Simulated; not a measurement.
The parent structure is GeO2 in the rutile structure (space group P4_2/mnm, No. 136; a = 4.488 Å, c = 2.905 Å). Axes: x, y, z lie along a, b, c of the conventional cell.

Computed with Kohn–Sham DFT with the PBE functional, run with PAW and 420 eV plane waves, no spin-orbit coupling, earlier PAW set.

Before the change:

| Item | Value |
|---|---|
| Valence-band top at Γ | 0.00, -0.79, -0.79 eV |
| Electron mass | 0.19 mₑ along c, 0.22 mₑ across (at Γ) |

Modification: the symmetric strain tensor [-0.0145 0.0039 -0.0145; 0.0039 0.0060 -0.0168; -0.0145 -0.0168 -0.0086], atoms relaxed at fixed cell.

Problem. How does this affect the valence-band top at Γ?

Solution. The valence-band top at Γ (three highest levels, from the VBM) goes from 0.00, -0.79, -0.79 eV to 0.00, -0.74, -0.84 eV.

Problem. What does the calculation give for the stress after the change?

Solution. The stress (xx, yy, zz, yz, xz, xy; compression positive) is (4.60, 2.39, 6.01, 4.54, 3.88, -1.69) GPa.

Problem. How does this affect the electron mass?

Solution. The electron mass goes from 0.19 mₑ along c, 0.22 mₑ across (at Γ) to 0.25 mₑ along x, 0.23 mₑ along y, 0.20 mₑ along z (at Γ).

The levels and masses belong to the bands next to the band gap. Effective masses come from finite differences of ±0.01 Å⁻¹. Stability against distortions was not tested.
